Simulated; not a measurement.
Start of a relaxation of zinc blende CdS, (001) cell, strained to BeTe (CdS held in this type, which need not be the stable form; held in plane at the lattice of BeTe):

```xyz
4
Lattice="4.0051 0.0000 0.0000 0.0000 4.0051 0.0000 0.0000 0.0000 6.1395" Properties=species:S:1:pos:R:3 pbc="T T T"
Cd     0.0000     0.0000     0.0000
S      2.0026     0.0000     1.5349
Cd     2.0026     2.0026     3.0697
S      0.0000     2.0026     4.6046
```

These are PBE (plane waves to 420 eV, PAW) values and carry that method's errors. Spin–orbit coupling is left out. Its k-point mesh 8×8×5, Fermi–Dirac width 0.01 eV.

Held fixed: cell quantities a, b, angles; free forces relaxed under 0.01 eV/Å.

### Question
What does it relax into, and how much energy is released?

### Answer
The energy falls by 0.015 eV, and the end has space group I-4m2, which the start had and the run cannot lower.

```xyz
4
Lattice="4.0051 0.0000 0.0000 0.0000 4.0051 0.0000 0.0000 0.0000 6.2806" Properties=species:S:1:pos:R:3 pbc="T T T"
Cd     0.0000     0.0000     0.0000
S      2.0026     0.0000     1.5702
Cd     2.0026     2.0026     3.1403
S      0.0000     2.0026     4.7105
```
